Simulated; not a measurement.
SrTiO3 under load (space group R-3m), PBEsol with spin-orbit coupling, rigid bands. Condition of this run: uniaxial stress along [111] of -2 GPa (compression positive) (the target of the relaxation). Band gap 1.82 eV, N_c = 4.15e19 cm⁻³ and N_v = 2.03e20 cm⁻³ at 300 K, conductivity masses of 0.670 mₑ (electrons) and 1.87 mₑ (holes). Take k_BT = 0.02585 eV.

Task: What thermal injection velocity √(2k_BT/πm) limits a ballistic channel?

Result: 6.57e6 cm/s for electrons and 3.93e6 cm/s for holes, a ratio of √(m_h/m_e) = 1.67, for dilute carriers.

Task: What built-in voltage has an abrupt junction with N_A = 1e16 and N_D = 1e17 cm⁻³, all dopants ionised?

Result: V_bi = E_g/e − (k_BT/e) ln(N_c N_v/(N_A N_D)) = 1.82 − 0.02585 × 15.95 = 1.41 V, for the computed gap.

Task: Find the intrinsic carrier density and the intrinsic Fermi level.

Result: n_i = √(N_c N_v) exp(−E_g/2k_BT) = 9.18e19 × exp(−35.20) = 4.7e4 cm⁻³. The level lies (k_BT/2) ln(N_v/N_c) = 21 meV from mid-gap (positive towards the conduction band). Each 0.1 eV added to the gap lowers n_i by a factor of 6.9.

Rigid bands with the computed gap; masses take one relaxation time for all states.
